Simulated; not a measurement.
Starting structure for O on the 1x1 (110) surface of bcc Nb, one in a 2x2 cell, started at the site 'hollow Nb-Nb-Nb'.

```yaml
crystal:
  lattice:
    - [5.73464, 0.00000, 0.00000]
    - [-1.91155, 5.40667, 0.00000]
    - [0.00000, 0.00000, 26.50000]
  atoms:
    - { symbol: Nb, position: [0.25000, 0.25000, 0.37163] }
    - { symbol: Nb, position: [0.25000, 0.75000, 0.37163] }
    - { symbol: Nb, position: [0.75000, 0.25000, 0.37163] }
    - { symbol: Nb, position: [0.75000, 0.75000, 0.37163] }
    - { symbol: Nb, position: [0.00000, 0.00000, 0.45524] }
    - { symbol: Nb, position: [0.00000, 0.50000, 0.45524] }
    - { symbol: Nb, position: [0.50000, 0.00000, 0.45524] }
    - { symbol: Nb, position: [0.50000, 0.50000, 0.45524] }
    - { symbol: Nb, position: [0.25000, 0.25000, 0.54476] }
    - { symbol: Nb, position: [0.25000, 0.75000, 0.54476] }
    - { symbol: Nb, position: [0.75000, 0.25000, 0.54476] }
    - { symbol: Nb, position: [0.75000, 0.75000, 0.54476] }
    - { symbol: Nb, position: [0.00000, 0.00000, 0.62837] }
    - { symbol: Nb, position: [0.00000, 0.50000, 0.62837] }
    - { symbol: Nb, position: [0.50000, 0.00000, 0.62837] }
    - { symbol: Nb, position: [0.50000, 0.50000, 0.62837] }
    - { symbol: O, position: [0.18750, 0.31250, 0.68799] }
```

These are PBE (plane waves to 420 eV, PAW) values and carry that method's errors.

Model: 17-atom slab, 6.8 Å thick at the start under the adsorbate (thin: gaps and levels are the slab's own), 5x5x1 mesh, Fermi-Dirac 0.1 eV, dipole correction, 8 atoms held, the rest relaxed; symmetry of the start imposed; no spin, no spin-orbit, no U, no dispersion correction. Held atoms (counted from 1): 1, 2, 3, 4, 5, 6, 7, 8.

Which atoms move most when this structure relaxes, how far, and what energy is gained?

the energy falls by 1.15 eV. At the end it is bonded to 3 Nb. In PBE it is, or lies within 0.03 eV of, the lowest of the starts that converged. Moves over a fifth of the largest (Å, atoms counted from 1):

```tsv
atom	Δx	Δy	Δz
O17	-0.07	0.05	-0.34
Nb13	0.01	0.07	0.10
Nb14	-0.07	0.05	0.10
Nb16	-0.06	-0.04	0.10
Nb15	0.03	-0.02	-0.11
```

Path of the relaxation:

| step | E − E_final (eV) | largest force component (eV/Å) |
|---|---|---|
| 1 | 1.146 | 3.893 |
| 2 | 0.196 | 1.840 |
| 3 | 0.048 | 0.597 |
| 4 | 0.005 | 0.118 |
| 5 | 0.001 | 0.044 |
| 6 | 0.000 | 0.017 |
